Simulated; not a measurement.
A periodic model of molten germanium (Ge48): The frame is taken from the liquid, at a set temperature of 1400 K (mean kinetic temperature of the stretch 1427 K), run with the CHGNet potential and a short-range wall. The volume is set by the preparation, not predicted. It is a model cell: composition and starting density were chosen by hand, and all elements were melted together. Levels lie close to the Fermi energy in this frame, and no moments were tried. The stretch lasted under a few ps.

```
Ge
1.0
   10.37615     0.00000     0.00000
    0.00000    10.37615     0.00000
    0.00000     0.00000    10.37615
Ge
48
Direct
  0.12225   0.20059   0.73873
  0.28331   0.39290   0.12918
  0.19067   0.42998   0.91582
  0.62383   0.27664   0.66755
  0.56236   0.73334   0.63119
  0.65009   0.13124   0.47762
  0.71504   0.65434   0.86127
  0.93579   0.89082   0.43380
  0.95381   0.78713   0.93835
  0.52062   0.39678   0.09869
  0.32888   0.45353   0.36595
  0.55436   0.49317   0.34844
  0.68271   0.70772   0.11521
  0.92761   0.40654   0.95711
  0.19522   0.94478   0.29135
  0.96177   0.22696   0.20842
  0.67454   0.25766   0.27749
  0.88734   0.15966   0.87880
  0.84282   0.51384   0.46338
  0.41037   0.11786   0.28120
  0.47803   0.16102   0.81059
  0.63511   0.41334   0.87699
  0.30923   0.65822   0.58572
  0.63437   0.10183   0.00668
  0.42684   0.73301   0.41588
  0.35290   0.49532   0.76406
  0.33123   0.27825   0.66077
  0.10450   0.44126   0.46409
  0.73591   0.91840   0.14446
  0.23931   0.21464   0.41970
  0.42247   0.98640   0.10265
  0.95093   0.21371   0.43874
  0.05975   0.00626   0.12369
  0.41752   0.93332   0.71308
  0.24892   0.15507   0.00828
  0.30700   0.62898   0.07077
  0.65928   0.90433   0.39187
  0.14261   0.01862   0.56223
  0.54494   0.49616   0.58673
  0.18275   0.69314   0.26236
  0.13635   0.91378   0.87588
  0.79617   0.84176   0.61067
  0.91048   0.34491   0.63289
  0.59032   0.88037   0.85337
  0.27692   0.71540   0.87023
  0.87930   0.09194   0.62019
  0.95118   0.73773   0.18995
  0.98495   0.70332   0.67764
```

These are PBE, scalar-relativistic without spin-orbit coupling (plane waves to 420 eV, PAW) values and carry that method's errors. Sampling: one k-point at (1/4, 1/4, 1/4); Fermi-Dirac width 0.1 eV; no spin polarisation. One k-point is coarse where levels lie close to the Fermi energy, as here: forces can move by some tenths of an eV/Å on a denser mesh.

What static pressure (without the ions' kinetic part) does the frame have on this sampling and cutoff?

1.86 GPa

Which atoms bear the largest forces, and how large is the r.m.s. force component?

Ge23 (2.93 eV/Å along [-0.80, -0.31, 0.51]), Ge25 (2.90 eV/Å along [0.39, 0.30, -0.87]), Ge13 (2.62 eV/Å along [-0.05, -0.99, -0.16]), Ge29 (2.33 eV/Å along [0.23, 0.93, 0.29]), Ge33 (2.14 eV/Å along [-0.71, 0.28, -0.64]), Ge46 (2.05 eV/Å along [-0.44, -0.63, 0.64]), Ge31 (1.96 eV/Å along [-0.04, -0.59, -0.81]), Ge45 (1.91 eV/Å along [0.03, 0.35, -0.94]). The r.m.s. component is 0.85 eV/Å.
